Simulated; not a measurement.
The parent structure is TiAl (space group P4/mmm, No. 123; relaxed with 0.1 eV smearing).

```
CELL_PARAMETERS angstrom
      2.76616     0.00000     0.00000
      0.00000     2.76616     0.00000
      0.00000     0.00000     4.00209
ATOMIC_POSITIONS crystal
  Ti 0.00000 0.00000 0.00000
  Al 0.50000 0.50000 0.50000
```

Cartesian axes are those of the cell as printed.

Method: LDA (PAW; 420 eV plane waves; scalar-relativistic without spin-orbit coupling).

Before the change:

| Item | Value |
|---|---|
| Shortest interatomic distance | 2.766 Å |

Modification: uniaxial strain ε_xx = +2.50 %, all other strain components held at zero; the atoms relax in the strained cell.

### Question
What happens to the stress?

### Answer
The stress (xx, yy, zz, yz, xz, xy; compression positive) comes out as (-4.9, -1.6, -2.3, 0.0, 0.0, 0.0) GPa.

### Question
Predict the new energy relative to the base.

### Answer
The energy grows by 6.0 meV/atom.

Stability against distortions was not tested. All final runs are without spin polarisation.
